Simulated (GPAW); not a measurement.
# σyy against uniaxial strain in zinc-blende CdTe (space group 216): C12 (GPAW, PBEsol)

```yaml
crystal:
  lattice:
    - [0.00000, 3.23525, 3.23525]
    - [3.18672, 0.00000, 3.23525]
    - [3.18672, 3.23525, 0.00000]
  atoms:
    - { symbol: Cd, position: [0.00000, 0.00000, 0.00000] }
    - { symbol: Te, position: [0.75000, 0.75000, 0.75000] }
```

Method: PBEsol, GPAW PAW datasets PBEsol (made by gpaw-setup) (plane waves; GPAW 25.7.0). Settings: mode = pw; ecut = 585 eV; xc = PBEsol; kpts = 10 10 10; mesh shift (steps) = 0 0 0; occupations.name = fermi-dirac; occupations.width = 0.01 eV; nbands = -4; convergence.density = 1e-06 e/electron; convergence.energy = 1e-06 eV/electron; convergence.bands = -2; symmetry.symmorphic = false; symmetry.tolerance = 0.0005; maxiter = 100. The cell above is the first row's. The rows stretch one cube axis (x) by the strain ε and hold the other two. Stress is positive in tension. In all rows fractional positions and the k mesh are held.

| ε (%) | σyy (GPa) |
|---|---|
| -1.5 | -0.549 |
| -1.0 | -0.352 |
| -0.5 | -0.162 |
| 0.0 | 0.022 |
| 0.5 | 0.200 |
| 1.0 | 0.371 |
| 1.5 | 0.536 |
| 2.0 | ? |

Q: Using a parabola, estimate the missing σyy at ε = 2.0 from the other rows, showing the fit.

A: Least squares gives σyy = 0.0221 + 0.36164·ε - 0.01271·ε². Residuals (row less fit): 0.0000, 0.0003, -0.0001, -0.0001, 0.0003, 0.0000, 0.0000; standard error 0.0002 (degrees of freedom: 4). The slope at ε = 0, 0.36164 GPa per cent, gives C12 ≈ 100 × 0.36164 = 36 GPa, for the static lattice. At the withheld row, σyy = 0.0221 + 0.36164 × 2.0 - 0.01271 × 2.0² = 0.6945 GPa. The calculation gives 0.696 GPa, 0.0015 GPa above the prediction (0.1 % of the range of σyy in the table). The row lies outside the fitted rows, so this is an extrapolation.

Carrying the step between the two nearest rows on in a straight line would have given 0.701, off by 0.005; series whose last step already gives the withheld value aren't shown. The reference cell has the volume at which an earlier scan in this program and functional put its minimum by a fit. The runs keep the symmetry of the cell, so they don't test it for distortions. The unstrained cell stands at a pressure of -0.02 GPa, and the constants belong to that pressure. By symmetry this strain leaves no force on the atoms; the largest in the rows is 0.000 eV/Å. Spin-orbit coupling is off. Cutoffs and mesh are single choices, not tested for convergence of this quantity. Series with a scatter that would blur these digits, or in which a gap closes, are not shown. Strain series were run only where this level's volume lies within 10 % of a first guess from the measured size.
